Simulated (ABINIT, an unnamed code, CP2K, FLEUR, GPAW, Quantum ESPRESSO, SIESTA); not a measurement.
Code comparison for BaS3 (P-42_1m, 8 atoms in the cell)

Self-consistent single point.

```
BaS3
1.0
    6.95196     0.00000     0.00000
    0.00000     6.95196     0.00000
    0.00000     0.00000     4.21601
Ba S
2 6
Direct
  0.50000   0.50000   0.00000
  0.00000   0.00000   0.00000
  0.67788   0.82212   0.47519
  0.82212   0.32212   0.52481
  0.32212   0.17788   0.47519
  0.17788   0.67788   0.52481
  0.50000   0.00000   0.21151
  0.00000   0.50000   0.78849
```

All programs got the same cell, k-point mesh and kind of occupations (in the unnamed code's words: kpoints.mp_grid.grid = 3 3 5; scf.occupations.method = fermi_dirac; scf.occupations.width = 0.05 eV); potentials, basis and cutoffs are each program's usual ones.

```csv
code,model,pressure (GPa),largest force (eV/Å),gap on the mesh (eV),k-points,cutoff
unnamed code,"PBEsol, PAW files made with PBE",-2.11,0.243,1.375,9,default
SIESTA,"GGA PBEsol, numerical atomic orbitals DZP, PseudoDojo PBEsol standard norm-conserving potentials (rewritten from UPF to PSML)",-1.08,0.827,1.962,23,grid 300 Ry
ABINIT,"PBEsol, norm-conserving pseudopotentials (PseudoDojo nc-sr-04 PBEsol standard)",-2.15,0.226,1.368,9,56 Ry
FLEUR,"PBEsol, all-electron FLAPW (FLEUR), scalar-relativistic valence",–,0.254,1.378,9,Kmax 4.4 1/bohr
CP2K,"PBEsol, GPW, DZVP-MOLOPT-SR-GTH basis, GTH-PBE potentials (GTH_POTENTIALS)",-1.07,0.347,1.329,23,grid 500 Ry
Quantum ESPRESSO,"PBEsol, PseudoDojo standard norm-conserving (PBESOL) pseudopotentials",-2.14,0.226,1.368,9,60 Ry
GPAW,"PBEsol, GPAW PAW datasets PBEsol (made by gpaw-setup)",-1.72,0.266,1.333,9,550 eV
```

Size of the force on each atom (eV/Å): Sizes of forces hide their directions.

| code | Ba1 | Ba2 | S3 | S4 | S5 | S6 | S7 | S8 |
|---|---|---|---|---|---|---|---|---|
| unnamed code | 0.000 | 0.000 | 0.243 | 0.243 | 0.243 | 0.243 | 0.217 | 0.217 |
| SIESTA | 0.000 | 0.000 | 0.827 | 0.827 | 0.827 | 0.827 | 0.646 | 0.646 |
| ABINIT | 0.000 | 0.000 | 0.226 | 0.226 | 0.226 | 0.226 | 0.203 | 0.203 |
| FLEUR | 0.000 | 0.000 | 0.254 | 0.254 | 0.254 | 0.254 | 0.229 | 0.229 |
| CP2K | 0.000 | 0.000 | 0.347 | 0.347 | 0.347 | 0.347 | 0.290 | 0.290 |
| Quantum ESPRESSO | 0.000 | 0.000 | 0.226 | 0.226 | 0.226 | 0.226 | 0.203 | 0.203 |
| GPAW | 0.000 | 0.000 | 0.266 | 0.266 | 0.266 | 0.266 | 0.245 | 0.245 |

A dash marks a value that a program does not give, or that is left out as unsure.

Gaps are read on the mesh.

The spread over the programs that give each value: pressure within 1.08 GPa; largest force within 0.601 eV/Å; gap on the mesh within 0.633 eV.

The starting cell comes from a database of computed structures (which also holds hypothetical and non-ambient phases and stackings), without a prior relaxation at this level.

Why do the programs differ, and what cannot be compared?

Differences of this kind can come from the potentials, where these differ, and from what each basis and cutoff leave unconverged. The zero of total energies and Fermi levels follows the potentials and each program's conventions, so they are not compared here. SIESTA and CP2K use small atom-centred bases, whose incompleteness enters pressures, forces and empty levels differently from a plane-wave cutoff. FLEUR treats all electrons, but the usual bases taken here (sphere radii, linearisation, local orbitals, empty states) were not tested for convergence, so the values are no reference for the others. The unnamed code's pressure is given at a fixed set of plane waves, as the other plane-wave codes print theirs. The programs reduce the same mesh by symmetry to different extents, which changes the work and not the result. In the pressure, SIESTA (by 1.05) and CP2K (by 1.05) lie more than 1 GPa from the median of the plane-wave programs. In the gap, SIESTA (by 0.594) lies more than 0.12 eV from the median of the plane-wave programs. In the force vectors, SIESTA (by 0.594) and CP2K (by 0.114) lie more than 0.08 eV/Å from the median of the plane-wave programs.

The unnamed code is a first-principles code.

Keys are those of the unnamed code.
